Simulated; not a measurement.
A self-consistent single point of a sheet of TiS2 (3 atoms in the cell) with the unnamed code.

Computed with PBE, PAW files (plane waves; the unnamed code).

The change in words: vacuum of 3 angstrom (first run: 14 Å). Reference geometry:
```yaml
crystal:
  lattice:
    - [3.39088, 0.00000, 0.00000]
    - [-1.69544, 2.93659, 0.00000]
    - [0.00000, 0.00000, 16.78371]
  atoms:
    - { symbol: Ti, position: [0.00000, 0.00000, 0.50000] }
    - { symbol: S, position: [0.33333, 0.66667, 0.58293] }
    - { symbol: S, position: [0.66667, 0.33333, 0.41707] }
```

Reference input (self-consistent single point, DFT, PBE, plane waves, PAW files): basis.ecutwfc = 30.9 Ry; kpoints.mp_grid.grid = 9 9 1; hamiltonian.xc = pbe; hamiltonian.pseudopotentials = {kind: paw} (the program's default PAW files); scf.occupations.method = cold; scf.occupations.width = 0.0073 Ry. This run's input differs from it in these lines:

Unnamed-code input:
```diff
@@ -5,7 +5,7 @@
     - [-1.695440, 2.936588, 0.000000]
-    - [0.000000, 0.000000, 16.783707]
+    - [0.000000, 0.000000, 5.783712]
   atoms:
     - { symbol: Ti, position: [0.000000, 0.000000, 0.500000] }
-    - { symbol: S, position: [0.333333, 0.666667, 0.582929] }
-    - { symbol: S, position: [0.666667, 0.333333, 0.417071] }
+    - { symbol: S, position: [0.333333, 0.666667, 0.740651] }
+    - { symbol: S, position: [0.666667, 0.333333, 0.259349] }
 basis:
```

Output (repeated stretches shortened):

```
SCF iter   1: F=—  HF=-4309.352968 eV  |F-HF|=—  |Δ(HF+E_count)|=         —  Δρ=8.95e-2  dr2=1.40e1  ethr=3.10e-3  ⟨swp⟩=6.0  Hψ=1097  notcnv=0
all-band conjugate gradients solve this SCF's bands
preconditioner: auto → none
SCF iter   2: F=—  HF=-4307.980166 eV  |F-HF|=—  |Δ(HF+E_count)|=    1.37e0  S|Δr|=    0.00e0  Δρ=4.20e-2  dr2=1.21e0  ethr=3.10e-3  ⟨swp⟩=4.5  Hψ=574  notcnv=0
   [... lines left out ...]
SCF 1 converged in 9 iterations: F = -4307.765958 eV  dr2 = 5.71e-8
Stability not checked (fill_not_monotonic)
Free energy (F): -4307.765958 eV
Internal energy: -4307.765575 eV  (E = F + TS)
E sigma→0 (E₀):  -4307.765830 eV
Entropy (-TS):   -0.000382 eV (-0.127 meV/atom)
Fermi energy:    7.831089 eV
--- Forces (eV/Å), atoms counted from 1 ---
  atom   1  Ti     0.00000000    -0.00000000     0.00000000
  atom   2  S     -0.00000000    -0.00000000     0.42227347
  atom   3  S      0.00000000     0.00000000    -0.42227347
--- Stress (GPa, compression-positive) ---
        4.138645      -0.000000      -0.000000
       -0.000000       4.138645       0.000000
       -0.000000       0.000000       0.462737
  P = ⅓ Tr σ = 2.9133 GPa (29.133 kbar)
  The stress holds the Pulay correction. Without it, at fixed plane waves, as pw.x and ABINIT print it: P = 2.8832 GPa
```

The run converged in 9 iterations. Against the reference run the free energy falls by 32.4 meV/atom and the largest force goes from 0.475 to 0.422 eV/Å. With 3 Å of vacuum the sheet interacts with its periodic images, so this cell is a stack of layers and no longer an isolated sheet. The mesh still has only one k-point across the layers, too few for such a stack, so the fall in energy is not a converged interlayer binding energy.

The starting cell was generated: these elements placed on a structure prototype, without a prior relaxation; it need not be a known phase or ordering of this composition. Its lattice was rescaled in the plane by a random factor within 2.5 % of one. Spin polarisation is off, so a magnetic state, if there is one, cannot be reached.
